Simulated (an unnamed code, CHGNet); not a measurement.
For InBi (P4/nmm, No. 129, 4 atoms in the cell; start mp-23313), the machine-learned potential CHGNet-r²SCAN (trained on r²SCAN data) gives:

- lattice parameter a = 5.611 Å
- c axis length = 4.556 Å

Q: What does PBE0 in the unnamed code (plane waves, PAW) give for the same quantities?

A: 
- lattice constant a: 4.923 Å (drops by 12 %)
- lattice parameter c: 5.025 Å (goes up by 10 %)

Changes are worked out from the printed values.

Unless a cell is named, each level is at its own relaxed cell (CHGNet-r²SCAN 35.86, PBE0 30.44 Å³/atom).

Levels without +SOC leave out spin–orbit coupling, which shifts energies and cells of such heavy elements.

Caveats: the cell has another shape than the first-principles one, perhaps another minimum in the same group (CHGNet-r²SCAN); the relaxation could not lower the start's symmetry, so the cell can be a saddle point above a distorted one (CHGNet-r²SCAN, PBE0). The unnamed code's density-functional and Hartree–Fock values are scalar-relativistic unless marked +SOC, with PAW data made under PBE.

A start named mp-… is a Materials Project structure, which need not be a measured phase.

The unnamed code is an electronic-structure program.
